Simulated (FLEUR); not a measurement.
Worked example: self-consistent single point of LaCo₅ (P6/mmm, 6 atoms in the cell) in FLEUR.

Level of theory: LDA (Perdew-Zunger), all-electron FLAPW (FLEUR), scalar-relativistic valence with spin-orbit coupling in second variation (FLEUR).

```
LaCo5
1.0
    5.02268     0.00000     0.00000
   -2.51134     4.34977     0.00000
    0.00000     0.00000     3.96039
La Co
1 5
Direct
  0.00000   0.00000   0.00000
  0.33333   0.66667   0.00000
  0.66667   0.33333   0.00000
  0.50000   0.00000   0.50000
  0.50000   0.50000   0.50000
  0.00000   0.50000   0.50000
```
Moments meant for the start (each program seeds them in its own way; μB, in the order of the atoms La Co Co Co Co Co): 0.0 3.0 3.0 3.0 3.0 3.0.

Reference input (self-consistent single point, DFT, LDA (Perdew-Zunger), all-electron FLAPW (FLEUR), scalar-relativistic valence): Kmax = 3.8 1/bohr; GmaxXC = 11.4 1/bohr; xcFunctional = pz; jspins = 2; l_soc = F; mode = hist; fermiSmearingEnergy = 0.00183747 Htr; mesh (inpgen div1-3) = 5 5 6; inpgen gamma flag = true; Gmax = 11.4 1/bohr; numbands = 0; maxIterBroyd = 40. This run's input differs from it in these lines:

```diff
@@ -20,2 +20,3 @@
 &kpt div1=5 div2=5 div3=6 gamma=t /
+&soc 0.0 0.0 /
 &end /
@@ -33,5 +34,5 @@
       <magnetism jspins="2"/>
-      <soc l_soc="F" theta="0.0" phi="0.0" spav="F"/>
+      <soc l_soc="T" theta="0.0" phi="0.0" spav="F"/>
       <expertModes spex="0" secvar="F"/>
-      <geometryOptimization l_f="T" forcealpha="1.0" forcemix="BFGS" epsdisp="0.00001" epsforce="0.00001"/>
+      <geometryOptimization l_f="F" forcealpha="1.0" forcemix="BFGS" epsdisp="0.00001" epsforce="0.00001"/>
       <ldaU l_linMix="F" mixParam="0.05" spinf="1.0"/>
```

Output (repeated stretches shortened):

```
 Iteration:     1   Distance:      34.30714352 me/bohr^3
 Iteration:     2   Distance:      32.40969417 me/bohr^3
 Iteration:     3   Distance:      29.78309277 me/bohr^3
 Iteration:     4   Distance:      14.00820143 me/bohr^3
 Iteration:     5   Distance:      21.06588353 me/bohr^3
   [... 21 lines left out ...]
 Iteration:    27   Distance:       0.00010569 me/bohr^3
 Iteration:    28   Distance:       0.00003697 me/bohr^3
 Iteration:    29   Distance:       0.00001120 me/bohr^3
 Iteration:    30   Distance:       0.00000856 me/bohr^3
 Run finished successfully
 Stop message:
   all done

[file out, last iteration]
             iter=     30
[...]
          total density-effective poten   -2.5371031236E+04
          total charge density-energy d   -4.8426716111E+02
 Updated energy parameters for spin:           1
 Updated energy parameters for spin:           2
[...]
 fermi energy and band-weighting factors:
   [... 30 lines left out ...]

[...]
FERMIE:
          first approx. to ef    (T=0)  :   0.373897 htr   (energy of the highest occ. eigenvalue)
          number of occ. states  (T=0)  :       3431
          first approx. to seigv (T=0)  : -81.821930 htr
          sum of weights of occ. states : 172.026667
          sum of semicore charge        :   0.000000 e
FERHIS:  Fermi-Energy by histogram:
          bandgap                     :   0.000000 htr
   [... lines left out ...]
          charge neutrality (T=0)     :   0.026667    (zero if the highest occ. eigenvalue is "entirely" occupied)
     EF_NEWTON:  Adjust Fermi-Energy by Newton-Method.
 Direct bandgap for spin            1 :    8.3899667158338076E-004  Htr
 Direct bandgap for spin            2 :    8.3899667158338076E-004  Htr
 ---->    free energy=                    -15446.9924119494 htr
   [... lines left out ...]
---->    distance of charge densities for spin  2                 it=   30:     0.000006 me/bohr**3
---->    distance of charge densities for it=   30:     0.000006 me/bohr**3
---->    distance of spin densities for it=   30:     0.000009 me/bohr**3
GENERALIZED ANDERSON MIXING: alpha=   0.05000 History-length=29
     ******* it= 30  is completed********
```

The run converged in 30 iterations. Against the reference run the size of the net spin moment stays at 1.10 μB/atom; orbital moments, which spin-orbit coupling induces, are not counted in it.

The starting cell comes from a database of computed structures (which also holds hypothetical and non-ambient phases and stackings), without a prior relaxation at this level. The magnetic order is the one reached from the typed start; others were not searched systematically. Values depend on the basis (sphere radii, cutoffs, local orbitals), which need not be converged. The log's line on a gap gives a spacing of levels on this mesh, which the program prints for metals too.

Cost on one core of a shared machine: roughly 4 min.
